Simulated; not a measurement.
A frame of ab initio MD of molten Ta20O54 on rock-salt TiN (001), 1050 fs into this leg, kinetic temperature 2626 K, at a set volume with crystal atoms held. The leg lasts 1.1 ps and starts with fresh velocities, so the frame isn't in equilibrium. It is a model cell: composition and starting density were chosen by hand.

```xyz
146
Lattice="9.0090 0.0000 0.0000 0.0000 9.0090 0.0000 0.0000 0.0000 21.6298" Properties=species:S:1:pos:R:3 pbc="T T T"
N      1.5020     1.5020     0.3000
N      1.5020     4.5050     0.3000
N      1.5020     7.5080     0.3000
N      4.5050     1.5020     0.3000
N      4.5050     4.5050     0.3000
N      4.5050     7.5080     0.3000
N      7.5080     1.5020     0.3000
N      7.5080     4.5050     0.3000
N      7.5080     7.5080     0.3000
N      0.0000     0.0000     2.4230
N      0.0000     3.0030     2.4230
N      0.0000     6.0060     2.4230
N      3.0030     0.0000     2.4230
N      3.0030     3.0030     2.4230
N      3.0030     6.0060     2.4230
N      6.0060     0.0000     2.4230
N      6.0060     3.0030     2.4230
N      6.0060     6.0060     2.4230
N      1.5020     1.5020     4.5470
N      1.5020     4.5050     4.5470
N      1.5020     7.5080     4.5470
N      4.5050     1.5020     4.5470
N      4.5050     4.5050     4.5470
N      4.5050     7.5080     4.5470
N      7.5080     1.5020     4.5470
N      7.5080     4.5050     4.5470
N      7.5080     7.5080     4.5470
N      0.0000     0.0000     6.6700
N      0.0000     3.0030     6.6700
N      0.0000     6.0060     6.6700
N      3.0030     0.0000     6.6700
N      3.0030     3.0030     6.6700
N      3.0030     6.0060     6.6700
N      6.0060     0.0000     6.6700
N      6.0060     3.0030     6.6700
N      6.0060     6.0060     6.6700
Ti     0.0000     0.0000     0.3000
Ti     0.0000     3.0030     0.3000
Ti     0.0000     6.0060     0.3000
Ti     3.0030     0.0000     0.3000
Ti     3.0030     3.0030     0.3000
Ti     3.0030     6.0060     0.3000
Ti     6.0060     0.0000     0.3000
Ti     6.0060     3.0030     0.3000
Ti     6.0060     6.0060     0.3000
Ti     1.5020     1.5020     2.4230
Ti     1.5020     4.5050     2.4230
Ti     1.5020     7.5080     2.4230
Ti     4.5050     1.5020     2.4230
Ti     4.5050     4.5050     2.4230
Ti     4.5050     7.5080     2.4230
Ti     7.5080     1.5020     2.4230
Ti     7.5080     4.5050     2.4230
Ti     7.5080     7.5080     2.4230
Ti     0.0000     0.0000     4.5470
Ti     0.0000     3.0030     4.5470
Ti     0.0000     6.0060     4.5470
Ti     3.0030     0.0000     4.5470
Ti     3.0030     3.0030     4.5470
Ti     3.0030     6.0060     4.5470
Ti     6.0060     0.0000     4.5470
Ti     6.0060     3.0030     4.5470
Ti     6.0060     6.0060     4.5470
Ti     1.5020     1.5020     6.6700
Ti     1.5020     4.5050     6.6700
Ti     1.5020     7.5080     6.6700
Ti     4.5050     1.5020     6.6700
Ti     4.5050     4.5050     6.6700
Ti     4.5050     7.5080     6.6700
Ti     7.5080     1.5020     6.6700
Ti     7.5080     4.5050     6.6700
Ti     7.5080     7.5080     6.6700
Ta     6.7039     9.3422    17.5264
Ta    11.6235     8.4201    17.0369
Ta     4.9467     9.7314     9.9813
Ta     0.6478     0.2715    13.0669
Ta     7.0297     7.8924    14.4987
Ta     8.1930     6.1484    17.7081
Ta     8.8192     3.4279    14.5813
Ta     3.7363     2.9265    15.8471
Ta     1.7584     4.8718    11.0164
Ta     6.3808     1.8368    13.7564
Ta     4.0947     8.0029    12.5355
Ta     4.0262     1.4505    19.1587
Ta     0.2434     2.8361     9.4140
Ta     7.2113     3.8074    18.8170
Ta     3.2998     6.3051     9.0117
Ta     3.1046     2.5500    12.3736
Ta     2.4251     5.3896    14.7082
Ta     1.6751     4.2084    19.3564
Ta     0.0925     8.1060     9.9791
Ta     7.5226     5.2505    12.3585
O      5.2622     8.7899    13.7374
O      5.6213     1.9578    12.0834
O      1.3812     5.3355     9.0717
O      2.9983     6.2344    10.8393
O      4.1923     1.7016     8.6465
O      1.7840     7.7607     8.9720
O      9.9413     7.3034    17.0999
O      7.9218     7.7544     8.6432
O      3.7458     4.6245    15.7365
O      6.5685     0.5399     9.5243
O      2.9309     2.9494    20.0528
O      5.9483     0.8622    19.3735
O      4.7665     8.9643    17.1426
O      6.8658     5.6034    19.4596
O      1.6507     3.6482    15.5173
O      9.0312     7.7677    14.3335
O      2.2414     9.8292    15.8897
O      7.4399     6.9427    15.9427
O      2.9623     4.4451    12.9341
O      7.5052     7.9626    18.1954
O      9.1317     2.9474    19.9839
O      2.9039     7.1797    15.7121
O     -0.0681     6.4651    11.3270
O      0.9950     1.0063     9.0813
O      4.0591     2.6130    17.6093
O      8.2126     2.0077    13.4293
O      5.0932     7.7891    11.0549
O      1.3289     2.1968    13.1303
O      3.6609     6.4343    13.4870
O      7.5183     2.9063     8.9976
O      0.5566     5.1091    13.8502
O      2.0523     8.2151    12.9212
O      6.9241     3.8543    13.4008
O      3.0426     5.3360    20.0448
O     -0.1577     2.6143    15.9810
O      9.5209     5.9471    20.1834
O      0.0779     0.6109    11.1824
O      9.0684     3.5870    11.2297
O      0.3380     4.4901    17.7715
O      4.5233     4.8438     8.6891
O     -1.4154    -0.2757    12.7521
O      7.6109     1.9227    17.8287
O      5.8027     2.8465    15.6779
O     -1.9417     4.3867    17.2153
O      6.3060     6.4727    13.3332
O      4.0309     2.2228    14.0842
O      5.9526     2.9344    20.1203
O      2.8217     3.3255    10.6510
O      4.4197     7.6921     8.6932
O      6.5733     5.0163    11.0048
O      2.3504     0.5296    18.6375
O     12.3764     9.0244    20.3366
O      3.3958     0.6352    11.6742
O      6.5543     9.1027    15.7875
```

Method: PBE, scalar-relativistic without spin-orbit coupling (plane waves to 420 eV, PAW). Sampling: the zone centre alone; Fermi-Dirac width 0.1 eV; no spin polarisation. One k-point is coarse where levels lie close to the Fermi energy, as here: forces can move by some tenths of an eV/Å on a denser mesh.

Q: What forces act on the atoms?

A: 
```
atom     Fx     Fy     Fz
----  -----  -----  -----
N1    -0.34  -0.14   0.99
N2     0.10  -1.01   1.08
N3     0.13   0.55   1.39
N4     0.39   0.71   1.11
N5     0.41   0.01   1.31
N6     0.79  -0.93   0.86
N7     0.28  -0.35   0.65
N8     0.05  -0.05   1.18
N9    -0.12   0.17  -0.28
N10   -0.10   0.02  -0.99
N11    0.03   0.03  -0.15
N12    0.01  -0.02  -0.06
N13    0.08   0.00   0.48
N14   -0.04   0.10  -0.24
N15   -0.02  -0.02  -0.37
N16    0.02   0.00  -0.90
N17   -0.01   0.02  -0.02
N18   -0.08   0.06  -0.86
N19   -0.01   0.04   0.65
N20   -0.09  -0.05   0.63
N21   -0.04  -0.02   0.58
N22    0.01  -0.10   0.30
N23    0.05   0.00   0.38
N24    0.01   0.11   0.27
N25   -0.03  -0.04   0.86
N26    0.03   0.02   0.89
N27    0.04  -0.02   0.56
N28    0.12   0.24  -1.24
N29    0.16  -0.13   0.92
N30    0.03  -0.20  -0.26
N31   -0.19   0.04  -0.82
N32   -0.35   0.36  -0.55
N33   -0.10   0.37   1.28
N34    0.17   0.04  -0.53
N35    0.01   0.08  -0.53
N36    0.37   0.17  -0.53
Ti37   0.09   0.00   1.31
Ti38  -0.32  -0.58  -0.97
Ti39   0.04   0.34  -2.07
Ti40  -1.26  -0.49   1.60
Ti41   0.39  -0.20   1.88
Ti42   0.48  -0.14  -1.54
Ti43   0.20   0.22   0.05
Ti44   0.00   0.16  -0.85
Ti45   0.23  -0.01   0.07
Ti46  -0.05   0.07  -0.03
Ti47   0.09  -0.18   0.05
Ti48  -0.03   0.01   0.18
Ti49   0.00   0.06   0.15
Ti50  -0.01   0.03  -0.12
Ti51   0.01  -0.16  -0.02
Ti52   0.05  -0.05  -0.13
Ti53  -0.03  -0.12   0.22
Ti54  -0.04   0.14  -0.25
Ti55   0.12  -0.08   0.07
Ti56   0.16   0.03   0.26
Ti57   0.01  -0.01   0.19
Ti58   0.04   0.04   0.42
Ti59  -0.02  -0.05   0.02
Ti60   0.01   0.20  -0.08
Ti61  -0.17   0.02  -0.08
Ti62  -0.05   0.00   0.11
Ti63   0.12  -0.05  -0.05
Ti64   0.05  -0.68   0.54
Ti65  -0.24   0.01  -0.09
Ti66  -0.44   0.99   0.04
Ti67  -0.40   0.43   1.32
Ti68   0.43  -0.35   2.20
Ti69   0.88   1.11  -0.50
Ti70  -0.25   0.12  -0.26
Ti71  -0.36  -0.15  -0.84
Ti72   0.13   0.25   1.48
Ta73  -3.13   5.41   5.00
Ta74  -0.69   2.37  -1.86
Ta75  -1.12  -2.36   2.74
Ta76  -5.46  -1.03   0.78
Ta77   1.73  -2.49  -7.02
Ta78   1.11   4.76  -2.33
Ta79   1.71   1.81  -5.27
Ta80   1.02  -8.23  -1.24
Ta81  -3.39   0.08   1.71
Ta82  -4.02   0.07   0.10
Ta83  -0.75  -1.99   2.21
Ta84   1.27  -2.28   0.11
Ta85  -0.77  -1.79  -0.35
Ta86   2.41  -5.81   5.35
Ta87   0.89  -2.12  -2.51
Ta88   0.98  -2.42   3.21
Ta89  -1.07   5.57  -2.50
Ta90  -3.19   3.48   2.25
Ta91   1.38  -0.81  -0.58
Ta92   0.64   3.99   0.45
O93    0.21   1.94   0.89
O94   -0.91   0.20  -1.36
O95    0.17  -3.50   1.20
O96    0.77   1.07   2.05
O97    0.25  -0.40  -0.79
O98   -1.49  -0.72  -0.01
O99   -1.89  -1.38   2.35
O100   0.11  -0.71   0.31
O101   2.79   6.56   0.94
O102   2.19   0.60  -0.35
O103   0.77  -2.18  -1.88
O104  -3.21  -1.81   0.26
O105  -3.21   0.12   2.50
O106   1.21  -0.29  -1.40
O107   2.85   1.30  -1.47
O108   0.06   2.33  -0.08
O109   0.74  -0.04   0.55
O110   1.47  -6.07   5.42
O111  -1.69  -2.06  -1.25
O112   3.11  -4.71   2.63
O113   0.13   2.17  -0.77
O114   0.35  -3.90  -1.90
O115   1.71   0.77  -1.54
O116  -1.40   3.56  -1.17
O117  -0.29   0.16   2.96
O118   0.18  -2.26   0.70
O119   0.64   1.05  -1.47
O120   3.32   0.04  -0.38
O121  -0.31  -0.16   0.79
O122   1.36  -0.01  -0.33
O123   0.74   1.48  -0.20
O124   1.10  -0.63  -0.78
O125  -0.09  -1.86   2.82
O126  -1.17   1.18  -1.70
O127  -1.99  -4.25   5.95
O128  -0.48  -1.71  -2.64
O129   1.06  -0.86   0.42
O130   1.41   1.26  -1.17
O131   1.19   1.11   2.23
O132  -1.68   0.81  -0.79
O133  -0.22   1.59   1.35
O134  -0.53   1.15   1.27
O135  -1.27  -1.73  -2.32
O136  -1.19   3.28  -4.62
O137   1.48  -0.71  -0.11
O138  -0.50  -0.29  -2.06
O139  -0.33   2.11  -2.27
O140  -0.58   0.24  -1.24
O141   1.24   2.23  -0.65
O142  -1.94  -0.60  -2.70
O143   0.21   1.47  -1.78
O144   1.76  -0.85  -2.53
O145   0.12   3.18  -1.31
O146   0.48   3.57  -5.16
```
(forces in eV/Å)
